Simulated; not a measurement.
**Variants of one calculation on a (001) slab of CdF2 (cut from a parent of space group no. 225; 12 atoms in the cell)**

```yaml
crystal:
  lattice:
    - [3.84470, 0.00000, 0.00000]
    - [-3.84470, 3.84470, 0.00000]
    - [0.00000, 0.00000, 25.45180]
  atoms:
    - { symbol: Cd, position: [0.00000, 0.00000, 0.47347] }
    - { symbol: Cd, position: [0.00000, 0.50000, 0.36737] }
    - { symbol: Cd, position: [0.00000, 0.00000, 0.68568] }
    - { symbol: Cd, position: [0.00000, 0.50000, 0.57958] }
    - { symbol: F, position: [0.50000, 0.00000, 0.42042] }
    - { symbol: F, position: [0.50000, 0.50000, 0.42042] }
    - { symbol: F, position: [0.50000, 0.50000, 0.31432] }
    - { symbol: F, position: [0.50000, 0.00000, 0.31432] }
    - { symbol: F, position: [0.50000, 0.00000, 0.63263] }
    - { symbol: F, position: [0.50000, 0.50000, 0.63263] }
    - { symbol: F, position: [0.50000, 0.50000, 0.52653] }
    - { symbol: F, position: [0.50000, 0.00000, 0.52653] }
```

Base run A: LDA (PW92), PAW files made with PBE, self-consistent single point.

Its settings: basis.ecutwfc = 420 eV; kpoints.mp_grid.grid = 5 5 1; hamiltonian.xc = lda; hamiltonian.pseudopotentials = {kind: paw} (the program's default PAW files); scf.occupations.method = cold; scf.occupations.width = 0.136 eV.

The starting cell comes from a database of computed structures (which also holds hypothetical and non-ambient phases and stackings), without a prior relaxation at this level. The slab is cut from that crystal, and its faces are unrelaxed. Its lattice was rescaled in the plane by a random factor within 2.5 % of one. Spin polarisation is off, though cut faces can carry moments; the slab shows no gap. The two faces of this cut differ, and no dipole correction was used. In the base run, forces exceed 1 eV/Å.

ΔF is the free energy per atom less that of run A. A dash stands where there is no value to compare (another energy zero or no entropy term, no result, no spin, no clean gap, or a mesh too coarse for one). Total energies depend on the potentials, the functional and any Hubbard or dispersion term, so they are compared only between runs that share all of them.

Run A gave: largest force (eV/Å) 1.385; k-points 6; valence electrons 136.

Runs:
- B: hamiltonian.xc: lda → rpbe; hamiltonian.dispersion: default → d3bjatm [RPBE-D3BJ-ATM]
- C: hamiltonian.pseudopotentials: {kind: paw} (the program's default PAW files) → {kind: paw_fr}; magnetization.noncollinear: default → true; magnetization.spin_orbit: default → false
- D: 1 x 2 x 1 supercell, mesh divided and rounded up; kpoints.mp_grid.grid: 5 5 1 → 5 3 1
- E: kpoints.mp_grid.grid: 5 5 1 → 6 6 1; scf.occupations.width: 0.136 eV → 0.1 eV
- F: scf.mixing.preconditioner: default (the program chose LDOS) → ldos
- G: scf.algorithm: default → direct_min
- H: scf.mixing.algorithm: default (the program chose MSR1) → broyden; scf.mixing.beta: default → 0.02

Question: What does run E change against A?

Answer: The free energy stays essentially unchanged (within 1 meV/atom) and the largest force goes from 1.385 to 1.358 eV/Å.

Question: What does run B change against A?

Answer: The largest force goes from 1.385 to 1.134 eV/Å.

```tsv
run	ΔF (meV/atom)	largest force (eV/Å)	k-points	valence electrons
A	0.00	1.385	6	136
B	–	1.134	6	136
C	–	1.385	6	136
D	-0.06	1.379	8	272
E	0.99	1.358	10	136
F	0.00	1.385	6	136
G	0.00	1.385	6	136
H	0.00	1.385	6	136
```

Keys are those of the program.
